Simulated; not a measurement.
Consider CdI2 in the CdI2 type structure (space group P-3m1, No. 164; a = 4.2422 Å, c = 6.8225 Å; layered, stacked along the Cartesian z axis). Axes: x lies along a and z along c of the hexagonal cell.

The values are results of PBE-D3(BJ)/PAW, spin-orbit coupling left out, not measurements.

Before the change:

```
Property              Result
-------------------  -------
Smallest direct gap  2.57 eV
```

It is then changed as follows: a pure shear with ε_xz = ε_zx = 0.0171, atoms relaxed at fixed cell.

Question: What happens to the smallest direct gap?

Answer: The smallest direct gap hardly moves (2.57 eV against 2.56 eV).

Question: What does the calculation give for the energy relative to the base after the change?

Answer: The energy grows by 0.7 meV/atom.

With I present, leaving out spin-orbit coupling can change the band edges. The cells carry an imposed strain or load. Whether these cells are dynamically stable was not tested.
